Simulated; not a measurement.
TiN (Fm-3m), LDA, DFPT electron-phonon coupling, linearised Boltzmann equation. Condition of this run: functional LDA. Phonon-limited resistivity 13.0 μΩ·cm at 300 K, current-weighted mean free path 4.7 nm, Drude plasma energy 8.02 eV.

Q: What Drude relaxation time do resistivity and plasma energy imply?

A: ω_p = 1.22e16 s⁻¹, so τ = 1/(ε₀ ω_p² ρ) = 5.85 fs, a damping ħ/τ of 112 meV.

Q: Estimate the resistivity of a 20 nm square wire with diffuse walls from ρ ≈ ρ₀(1 + 3ℓ/4d).

A: 1 + 0.75 × 4.7/20 = 1.18, so ρ ≈ 15.3 μΩ·cm and a line 1 μm long has 382 Ω. The formula is the free-electron limit for d well above ℓ; grain boundaries add to it.

Q: What is the classical skin depth at 1 GHz (nonmagnetic, μ₀ = 1.257×10⁻⁶ H/m)?

A: δ = √(ρ/(π f μ₀)) = 5740 nm.

A metal at this level (no band gap). Only scattering by harmonic phonons is included (no impurities, grain boundaries, electron-electron scattering or thermal expansion). Spin-orbit coupling is left out. Halving the electron mesh (36x36x36) moves the resistivity by up to 1 % at 300 K, the mean free path by up to 3 %. Smearing 0.20 eV; phonons on a 6x6x6 q mesh, which this run doesn't test.
